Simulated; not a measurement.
Start from PtSe₂ in the CdI2 type structure (space group P-3m1, No. 164; a = 3.739 Å, c = 4.635 Å; layered; relaxed with 0.1 eV smearing). Axes: x lies along a and z along c of the hexagonal cell.

Level of theory: PBEsol-D3(BJ), without spin-orbit coupling. This level binds the layers too strongly: c comes out well below the measured value, so the stiffness here is that of an overbound crystal, not of real PtSe₂.

One thing is altered: the cell is scaled by 1.0100 in all directions, atoms relaxed at fixed cell.

**Question.** Predict the stress tensor and what it implies for the stiffness.

**Answer.** Stress of the strained cell less that of the base (GPa, compression positive):
```
   -3.2     0.0     0.0
    0.0    -3.2     0.0
    0.0     0.0    -1.8
```

Then B = −ΔP/(ΔV/V₀) with ΔV/V₀ = 0.0303 gives secant stiffness values (nonlinear terms included at this strain): B (at held cell shape, above the free-shape value) ≈ 91 GPa.

As a check, the harmonic strain energy −½ V₀ Δσ:ε is 4.8 meV/atom; the computed energy rise is 5.1 meV/atom.

Stability against distortions was not tested. The final runs are not spin-polarised.
